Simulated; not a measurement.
System: antifluorite K₂O. Method: r²SCAN0 (plane waves, PAW).

Numerical settings: plane-wave cutoff 520 eV, 8×8×8 k mesh, Fermi–Dirac smearing 0.01 eV, scalar-relativistic PAW data made under PBE.

Computed at the level's own relaxed cell.

```yaml
crystal:
  lattice:
    - [0.00000, 3.16363, 3.16363]
    - [3.16363, 0.00000, 3.16363]
    - [3.16363, 3.16363, 0.00000]
  atoms:
    - { symbol: K, position: [0.25000, 0.25000, 0.25000] }
    - { symbol: K, position: [0.75000, 0.75000, 0.75000] }
    - { symbol: O, position: [0.00000, 0.00000, 0.00000] }
```

Task: List the 11 lowest band energies at Γ above −25 eV (eV, relative to the valence band maximum), grouping those that round alike.

Result: At Γ: -16.45, -14.33 (×3), -13.55 (×3), -0.54 (×3), 4.12.

Note: the run warned that its exchange threshold was loose for the stress.
